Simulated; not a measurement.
Worked example: self-consistent single point of WSi2 (I4mm, 3 atoms in the cell) in the unnamed code.

Method of the run: PBE (plane waves, PAW; the unnamed code).

The change in words: lattice scaled by 0.98; basis.ecutwfc: 420 eV → 230 eV. Reference geometry:
```xyz
3
Lattice="-1.6002 1.6002 3.9033 1.6002 -1.6002 3.9033 1.6002 1.6002 -3.9033" Properties=species:S:1:pos:R:3 pbc="T T T"
Si     0.0000     0.0000     5.2413
Si     0.0000     0.0000     2.6152
W      0.0000     0.0000     0.0000
```

Reference input (self-consistent single point, DFT, PBE, plane waves, default PAW files): basis.ecutwfc = 420 eV; kpoints.mp_grid.grid = 12 12 12; hamiltonian.xc = pbe; hamiltonian.pseudopotentials = {kind: paw} (the program's default PAW files); scf.occupations.method = gaussian; scf.occupations.width = 0.1 eV. This run's input differs from it in these lines:

Unnamed-code input:
```diff
@@ -2,5 +2,5 @@
   lattice:
-    - [-1.60018500, 1.60018500, 3.90325500]
-    - [1.60018500, -1.60018500, 3.90325500]
-    - [1.60018500, 1.60018500, -3.90325500]
+    - [-1.56818100, 1.56818100, 3.82519000]
+    - [1.56818100, -1.56818100, 3.82519000]
+    - [1.56818100, 1.56818100, -3.82519000]
   atoms:
@@ -10,3 +10,3 @@
 basis:
-  ecutwfc: 420.0 eV
+  ecutwfc: 230.0 eV
 kpoints:
```

Log, with long lists cut:

```
SCF iter   1: F=—  HF=-11655.860456 eV  |F-HF|=—  |Δ(HF+E_count)|=         —  Δρ=2.28e-2  dr2=8.53e-2  ethr=1.77e-3  ⟨swp⟩=5.0  Hψ=13584  notcnv=0
all-band conjugate gradients solve this SCF's bands
preconditioner: auto → Kerker (q_TF=auto, 2.495 Å⁻¹)
SCF iter   2: F=—  HF=-11655.837201 eV  |F-HF|=—  |Δ(HF+E_count)|=   2.33e-2  Δρ=1.20e-2  dr2=1.82e-2  ethr=3.88e-4  ⟨swp⟩=2.1  Hψ=4342  notcnv=0
SCF iter   3: F=—  HF=-11655.830479 eV  |F-HF|=—  |Δ(HF+E_count)|=   6.72e-3  Δρ=1.71e-3  dr2=4.07e-4  ethr=8.26e-5  ⟨swp⟩=2.2  Hψ=3703  notcnv=0
SCF iter   4: F=—  HF=-11655.830349 eV  |F-HF|=—  |Δ(HF+E_count)|=   1.31e-4  Δρ=1.53e-4  dr2=1.09e-5  ethr=1.85e-6  ⟨swp⟩=2.2  Hψ=4263  notcnv=0
SCF iter   5: F=—  HF=-11655.830400 eV  |F-HF|=—  |Δ(HF+E_count)|=   5.13e-5  Δρ=2.51e-5  dr2=3.54e-7  ethr=4.97e-8  ⟨swp⟩=2.1  Hψ=3344  notcnv=0
SCF iter   6: F=-11655.830400 eV  HF=-11655.830400 eV  |F-HF|=1.01e-9  |Δ(HF+E_count)|=   7.99e-8  Δρ=3.29e-6  dr2=3.33e-9  ethr=4.55e-10  ⟨swp⟩=4.9  Hψ=9787  notcnv=0
SCF 1 converged in 6 iterations: F = -11655.830400 eV  dr2 = 3.33e-9
Free energy (F): -11655.830400 eV
Internal energy: -11655.829362 eV  (E = F + TS)
E sigma→0 (E₀):  -11655.829881 eV
Entropy (-TS):   -0.001038 eV (-0.346 meV/atom)
Fermi energy:    18.281522 eV
--- Forces (eV/Å), atoms counted from 1 ---
  atom   1  Si     0.00000000    -0.00000000    -0.52287313
  atom   2  Si    -0.00000000    -0.00000000     0.03899627
  atom   3  W      0.00000000     0.00000000     0.48386518
--- Stress (GPa, compression-positive) ---
       20.517285       0.000000       0.000000
        0.000000      20.517285       0.000000
       -0.000000       0.000000      24.057267
  P = ⅓ Tr σ = 21.6973 GPa (216.973 kbar)
  The stress holds the Pulay correction. Without it, at fixed plane waves, as pw.x and ABINIT print it: P = -10.5173 GPa
```

The run converged in 6 iterations. Against the reference run the free energy rises by 534 meV/atom, the pressure goes from 5.67 to 21.70 GPa and the largest force goes from 0.573 to 0.523 eV/Å.

The starting cell has typed, rounded lattice constants, without a prior relaxation at this level. Its lattice was rescaled by up to half a per cent. One atom was moved a little off its site on purpose. For this run, on top of that: lattice scaled by 0.98. Spin polarisation is off. The unnamed code's pressure includes its estimate of the finite-basis (Pulay) stress. Without the estimate this run gives -10.52 GPa. The cutoff lies below the one recommended for these files, and most of the rise in free energy is the error of this smaller basis, not the cost of compression.
